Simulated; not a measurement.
Where the default PAW files enter, the runs use the earlier of the program's two default sets.

Input:

```yaml
crystal:
  lattice:
    - [3.40772, 0.00000, 0.00000]
    - [0.00000, 3.40772, 0.00000]
    - [1.70386, 1.70386, 2.40963]
  atoms:
    - { symbol: B, position: [0.75000, 0.25000, 0.50000] }
    - { symbol: As, position: [0.00000, 0.00000, 0.00000] }
```

Space group of this cell: F-43m, zinc blende. The cell is taken as given; by r2SCAN its mean pressure is -3.1 GPa.

Level of theory: r2SCAN (plane waves, PAW).

The current runs along the normal of the first two printed vectors; no spin-orbit coupling. Scaled by the factor s: the length along the current (ions clamped). Meshes 12×12×12 and 10×10 across the current in all rows.

```csv
s,mean pressure (GPa),slowest mid-gap decay constant κ (1/Å)
0.97,1.1,?
1.00,-3.1,0.175
1.03,-6.6,0.163
```

Question: Take the slope of the slowest mid-gap decay constant κ against ln s from the two given rows, extrapolate to s = 0.97, and say what the run there gives.

Answer: Slope = (0.163 − 0.175) / ln 1.03 = -0.406 1/Å. The line gives 0.175 + (-0.406) × ln 0.97 = 0.187 1/Å. The run gives 0.153 1/Å, 0.034 1/Å under the line, 278 % of the predicted step.
